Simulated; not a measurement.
Ti2Cu (I4/mmm, No. 139, 3 atoms in the cell; start mp-742) was calculated with PBEsol (PAW).

Run with plane-wave cutoff 520 eV, 26×26×26 k mesh, Fermi–Dirac smearing 0.05 eV, no spin polarisation, scalar-relativistic PAW data made under PBE.

Cell (relaxed at this level):

```cif
data_CuTi2
_chemical_formula_sum 'Ti2 Cu1'
_space_group_name_H-M_alt 'P 1'
_space_group_IT_number 1
_cell_length_a 5.67995
_cell_length_b 5.67995
_cell_length_c 5.67995
_cell_angle_alpha 150.431
_cell_angle_beta 150.431
_cell_angle_gamma 42.310
loop_
_space_group_symop_operation_xyz
  'x, y, z'
loop_
_atom_site_label
_atom_site_type_symbol
_atom_site_fract_x
_atom_site_fract_y
_atom_site_fract_z
_atom_site_occupancy
Ti1 Ti 0.66149 0.66149 0.00000 1
Ti2 Ti 0.33851 0.33851 0.00000 1
Cu1 Cu 0.00000 0.00000 0.00000 1
```

What does this level give for the bulk modulus B0?


- bulk modulus B0 = 137 GPa

Note: the run has no spin polarisation, so it can have missed a magnetic state; the bulk modulus is −V dP/dV from two relaxed cells at ±2 % in volume; the relaxation could not lower the start's symmetry, so the cell can be a saddle point above a distorted one.

The computed numbers hold no vibrational or temperature effects.

Computing time: roughly 11 core-minutes.

A start named mp-… is a Materials Project structure, which need not be a measured phase.

The program is an electronic-structure code.
